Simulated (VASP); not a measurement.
# BN: energy against the displacement of an atom

BN (zinc blende, F-43m, 5.753 Å³/atom and stress up to 0.30 GPa in the relaxed cell, cube axes along x, y and z) under a displacement u of the N atom at (0.896, 0.896, 0.896) Å, one of 2 in the cell, and of all its periodic images, along (0, 0, 1). LDA in VASP (plane waves, PAW), 600 eV, 14×14×14 Γ-centred mesh, Gaussian smearing 0.05 eV; the cell and the other atoms are held.

Here q stands for square of the displacement and y for E less E0.

```csv
square of the displacement (Å²),E less E0 (meV/cell)
0.0000,0.0
0.0004,5.1
0.0016,20.4
0.0049,62.3
0.0324,?
```

**Question.** Fit y against q with a straight line, and predict the withheld value at q = 0.0324.

**Answer.** Means: q 0.0017250, y 21.95. About the means, the sum of products is 0.18849 and the sum of squares of q is 1.4827e-5; the slope is their ratio. Least squares gives y = 0.02 + 12713·q. Residuals (row less fit): -0.02, -0.01, 0.04, -0.01; standard error 0.03 (degrees of freedom: 2). By symmetry the energy is the same for u and −u. Twice the slope is the force constant of this zone-centre displacement, 25.43 ± 0.02 eV/Å² (the fit's error alone; anharmonicity within the fitted rows puts the value slightly below the harmonic limit). At the withheld row, y = 0.02 + 12713 × 0.0324 = 411.92 meV/cell. The calculation gives 399.3 meV/cell, 12.62 meV/cell below the prediction (3.2 % of the range of y in the table). The row lies outside the fitted rows, so this is an extrapolation. The scatter of the fitted rows lies at the last printed digit.

A polynomial of degree 2 through the 6 other runs of the series gives 399.2 there, so most of the miss is curvature that the fit leaves out. Rows are the converged runs of the series near zero and its far end, less any whose ions stayed unrelaxed beside relaxed ones; series whose fitted rows scatter by over a few per cent of the range, as at a crossing or softening among them, aren't shown in this form. Most that stay on the fit to the last digits aren't either.
